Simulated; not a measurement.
A computed series for TlBr: response to strain

Consider TlBr in the CsCl type structure (space group Pm-3m, No. 221; a = 3.840 Å). Axes: x, y, z lie along the cube axes.

Strains are applied to the cell and any free atomic positions relax; under biaxial strain the out-of-plane vector relaxes too.

Calculations: unnamed code, LDA, PAW, cutoff 420 eV, spin-orbit coupling left out.

| biaxial strain, plane normal [111], relaxed out of plane (%) | out-of-plane strain (%) |
|---|---|
| 0 | 0.00 |
| 0.42 | -0.40 |
| 0.83 | ? |
| 1.25 | -1.09 |
| 1.67 | -1.41 |
| 2.08 | -1.70 |
| 2.5 | -1.96 |

Problem. Fit ε⊥ = −νε + γε² (strains in %) to the rows shown and predict the withheld row.

Solution. Least squares on the printed values gives ν = 0.97 (the biaxial Poisson response) and γ = 0.073 (largest residual 0.01 %); this predicts -0.75 %, and the run gives -0.75 %, in agreement.

Whether these cells are dynamically stable was not tested.
